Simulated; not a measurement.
Start from Cu in the fcc (Cu type) structure (space group Fm-3m, No. 225; relaxed with 0.1 eV smearing).

```
Cu
1.0
    0.00000     1.78951     1.78951
    1.78951     0.00000     1.78951
    1.78951     1.78951     0.00000
Cu
1
Direct
  0.00000   0.00000   0.00000
```

Cartesian axes are those of the cell as printed.

Level of theory: r2SCAN, PAW, cutoff 500 eV, without spin-orbit coupling, earlier PAW set.

Strains are applied to the cell and any free atomic positions relax; under biaxial strain the out-of-plane vector relaxes too.

One change was made to it. Results:

| quantity | base | after |
|---|---|---|
| shortest interatomic distance | 2.531 Å | 2.479 Å |
| energy relative to the base (free energy F) | 0 meV/atom | +5.5 meV/atom |

Task: What was done to the base?
A. tensor shear ε_xy = −2.05 %
B. strain tensor (xx, yy, zz, yz, xz, xy) = (−0.07, +0.62, −0.74, −0.42, −0.82, −0.03) %
C. strain tensor (xx, yy, zz, yz, xz, xy) = (−1.34, +0.21, +0.53, −0.42, +0.63, +0.27) %
D. biaxial strain −1.09 %, plane normal [110], relaxed out of plane

Result: A, tensor shear ε_xy = −2.05 %. For comparison, the energy relative to the base in the other runs: strain tensor (xx, yy, zz, yz, xz, xy) = (−0.07, +0.62, −0.74, −0.42, −0.82, −0.03) % gives +1.4 meV/atom; biaxial strain −1.09 %, plane normal [110], relaxed out of plane gives +2.4 meV/atom; strain tensor (xx, yy, zz, yz, xz, xy) = (−1.34, +0.21, +0.53, −0.42, +0.63, +0.27) % gives +1.5 meV/atom.

No phonon test of stability was made. The final runs are not spin-polarised.
